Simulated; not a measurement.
The starting structures come from a database of crystals and need not be the phases stable at ambient conditions.

By PBEsol, the system below comes out a metal.

```
Nb
1.0
    2.78114     0.00000     0.00000
    0.16093     4.66923     0.00000
   -0.75937    -1.89776     9.74095
Nb
7
Direct
  0.35250   0.78222   0.57125
  0.64750   0.21778   0.42875
  0.06076   0.34956   0.71360
  0.93924   0.65044   0.28640
  0.77679   0.92237   0.85667
  0.22321   0.07763   0.14333
  0.50000   0.50000   0.00000
```

Space group of this cell: P-1. The cell is taken as given; by PBEsol its mean pressure is -5.1 GPa.

Calculation: PBEsol (plane waves, PAW).

The current runs along the normal of the first two printed vectors; no spin-orbit coupling. Scaled by the factor s: all lengths (ions clamped). The meshes follow the cell: 22×14×6 and 34×20 across at s = 0.98, 20×14×6 and 34×20 across at s = 1.00, 20×12×6 and 32×20 across at s = 1.02.

```csv
s,mean pressure (GPa),ballistic conductance per area (both spins) (× 10¹⁵ S/m²)
0.98,5.9,1.79
1.00,-5.1,1.67
1.02,-13.7,?
```

Question: Take the slope of the ballistic conductance per area (both spins) against ln s from the two given rows, extrapolate to s = 1.02, and say what the run there gives.

Answer: Slope = (1.79 − 1.67) / ln 0.98 = -5.94 × 10¹⁵ S/m². The line gives 1.67 + (-5.94) × ln 1.02 = 1.55 × 10¹⁵ S/m². The run gives 1.61 × 10¹⁵ S/m², slightly above the line. A gap this small may come partly from the k-meshes, which differ between the rows, so it is no firm sign of curvature.
